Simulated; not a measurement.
Consider this model of amorphous Si$_{24}$O$_{48}$Co. The frame is taken from the quench, at a set temperature of 300 K (mean kinetic temperature of the stretch 345 K), run with the CHGNet potential and a short-range wall. O atoms were pushed apart under 1.9 Å during the dynamics, to hinder bonds among them. The volume is set by the preparation, not predicted. It is a model cell: composition and starting density were chosen by hand, and all elements were melted together. The stretch lasted under a few ps.

```
CoO48Si24
1.0
   10.31790     0.00000     0.00000
    0.00000    10.31790     0.00000
    0.00000     0.00000    10.31790
Si O Co
24 48 1
Direct
  0.22345   0.08290   0.84154
  0.54146   0.88657   0.10073
  0.05332   0.63714   0.79500
  0.58171   0.74752   0.65491
  0.27810   0.81159   0.72106
  0.91038   0.38310   0.67536
  0.61276   0.44799   0.71228
  0.79102   0.35987   0.19423
  0.66914   0.60491   0.24718
  0.74804   0.82761   0.42788
  0.24894   0.07204   0.37200
  0.13927   0.57234   0.30451
  0.71812   0.99854   0.01840
  0.21074   0.81138   0.43412
  0.92341   0.09473   0.79419
  0.28839   0.33164   0.97159
  0.11999   0.32680   0.47770
  0.46829   0.07357   0.31888
  0.74424   0.10708   0.29298
  0.04177   0.49134   0.05971
  0.84971   0.83059   0.68517
  0.57578   0.44021   0.02220
  0.39716   0.69464   0.25906
  0.33022   0.31746   0.69181
  0.10411   0.70157   0.39913
  0.53365   0.94526   0.25093
  0.75335   0.41063   0.65855
  0.76681   0.98146   0.38861
  0.25756   0.92704   0.83086
  0.61354   0.80589   0.50752
  0.06949   0.09608   0.84633
  0.26657   0.17395   0.97142
  0.76503   0.48323   0.28638
  0.17106   0.40977   0.04571
  0.11129   0.43057   0.36665
  0.62947   0.57631   0.08938
  0.70336   0.80720   0.74294
  0.35698   0.78083   0.38292
  0.97902   0.32535   0.55089
  0.90208   0.39447   0.07536
  0.20899   0.67240   0.76611
  0.39299   0.05572   0.45845
  0.88394   0.99250   0.68263
  0.43856   0.79567   0.71114
  0.73421   0.73848   0.29469
  0.15921   0.94171   0.35774
  0.42321   0.77378   0.11847
  0.61971   0.44080   0.87163
  0.59207   0.16636   0.32724
  0.23639   0.37081   0.58206
  0.28614   0.16403   0.71690
  0.48940   0.34714   0.68366
  0.66848   0.32101   0.09459
  0.99148   0.50977   0.71969
  0.32974   0.12705   0.24480
  0.56111   0.02071   0.00601
  0.52467   0.61101   0.30150
  0.96662   0.76746   0.76912
  0.86227   0.78269   0.53026
  0.29031   0.39378   0.82934
  0.14477   0.17873   0.42227
  0.03419   0.59871   0.94661
  0.77632   0.06247   0.14710
  0.43314   0.37655   0.03653
  0.28619   0.58575   0.23506
  0.68520   0.83352   0.04595
  0.89980   0.25225   0.77740
  0.81902   0.25091   0.30409
  0.21408   0.85925   0.58180
  0.57335   0.59294   0.66290
  0.02640   0.56460   0.19136
  0.82117   0.06976   0.91619
  0.78708   0.27259   0.93329
```

Calculation: PBE, scalar-relativistic without spin-orbit coupling (plane waves to 420 eV, PAW). Sampling: the zone centre alone; Fermi-Dirac width 0.01 eV; collinear spin, started from moments on atoms; no Hubbard U, moments started parallel, and no other order was tried (at the end a net moment of 1.2 μB, with unpaired spins of both signs, a broken-symmetry state; no other order was tried). One k-point is coarse where levels lie close to the Fermi energy, as here: forces can move by some tenths of an eV/Å on a denser mesh.

Task: What static pressure (without the ions' kinetic part) does the frame have on this sampling and cutoff?

Result: -0.23 GPa

Task: Give the forces on the atoms.

Result: 
```tsv
atom	Fx	Fy	Fz
Si1	1.49	0.92	0.06
Si2	-1.41	-1.02	0.35
Si3	0.24	-0.44	0.50
Si4	-1.05	1.56	-0.18
Si5	1.20	0.15	0.31
Si6	-1.46	-0.68	1.22
Si7	-1.86	-0.34	0.86
Si8	1.11	0.12	-1.41
Si9	0.33	-0.72	-1.47
Si10	-0.30	0.19	-0.98
Si11	-0.70	0.90	0.75
Si12	-0.52	0.66	-0.82
Si13	1.09	-0.88	-1.28
Si14	-0.50	1.27	-0.62
Si15	-0.36	-0.01	0.58
Si16	1.16	0.56	1.36
Si17	0.66	-1.70	1.52
Si18	0.25	0.31	-0.71
Si19	-1.39	0.80	1.16
Si20	-2.45	-1.42	-1.13
Si21	0.75	1.38	-0.88
Si22	0.64	-0.70	0.68
Si23	1.16	-0.53	-1.18
Si24	1.10	-0.38	2.28
O25	0.69	-2.09	-0.62
O26	-0.20	-0.34	-0.41
O27	0.98	0.06	-0.78
O28	0.52	0.29	0.06
O29	-0.03	0.41	-0.09
O30	-0.85	-0.38	1.02
O31	-0.66	-0.72	-0.16
O32	0.16	-0.51	-0.66
O33	-0.95	1.40	0.27
O34	0.91	-1.31	0.16
O35	0.72	1.07	-0.53
O36	0.06	-0.66	0.07
O37	0.14	-0.34	-0.12
O38	-0.45	-0.03	0.38
O39	0.62	-0.48	-1.01
O40	0.81	0.13	0.20
O41	-0.82	0.52	-0.23
O42	-1.42	-0.41	-0.45
O43	-0.11	-0.91	-0.10
O44	-0.13	-0.08	-0.46
O45	1.22	0.74	0.66
O46	0.74	0.28	-0.25
O47	0.60	0.41	0.11
O48	0.53	0.51	-0.31
O49	1.58	0.11	-0.20
O50	-0.80	0.27	-1.80
O51	0.36	-0.12	0.03
O52	-0.29	-0.06	-1.11
O53	-0.06	0.75	0.07
O54	0.20	0.38	-0.04
O55	0.86	-0.80	0.05
O56	-1.27	0.28	0.05
O57	-1.15	-0.12	1.12
O58	-0.11	-0.37	-0.09
O59	-0.21	0.37	0.66
O60	-0.12	-0.20	-1.61
O61	-0.04	1.21	0.58
O62	-0.06	0.21	-0.37
O63	0.33	0.00	0.83
O64	-1.42	0.06	0.01
O65	-1.94	-0.20	0.74
O66	0.39	1.39	0.38
O67	0.12	1.03	-1.27
O68	0.54	-1.71	-0.13
O69	0.30	-0.61	1.68
O70	0.35	-1.04	-0.16
O71	1.07	2.02	2.29
O72	-0.56	-1.00	-0.07
Co73	-0.35	0.61	0.66
```
(forces in eV/Å)
